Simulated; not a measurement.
Functionals compared on NH3 on monolayer 1H MoS2, one in a 3x3 cell, started at the site 'over Mo at depth 1.6 Å', in the program (plane waves, PAW). The structure was relaxed with PBE; the other rows are single points on it, each with its references at the same level. Cutoff 420 eV (500 eV for r2SCAN). All four functionals used the same mesh, 2x2x1.

Host crystal: monolayer 1H MoS2, with a band gap (PBE, scalar-relativistic without spin-orbit coupling).

Slab: 31 atoms; k 2x2x1, smearing 0.01 eV, dipole-corrected; 1 atoms held, the rest relaxed; no symmetry held; no spin, no spin-orbit, no U, no dispersion correction. At the end no host atom lies within bonding distance. In PBE it is, or lies within 0.03 eV of, the lowest of the starts that converged. These notes are the PBE run's. Adsorption energies are against NH3(g). A negative adsorption energy means that the adsorbate is more stable on the surface than in its reference.

| functional | adsorption energy (eV) | rough cost of the single point |
|---|---|---|
| PBE | -0.03 | – |
| RPBE | 0.02 | around 120 core-seconds (rough) |
| r2SCAN | [?] | around 5 core-minutes (rough) |
| HSE06 | -0.02 | roughly 80 core-minutes |

Task: What belongs in the gaps?

Result: 
- r2SCAN, adsorption energy (eV): -0.05

The program is an electronic-structure code.
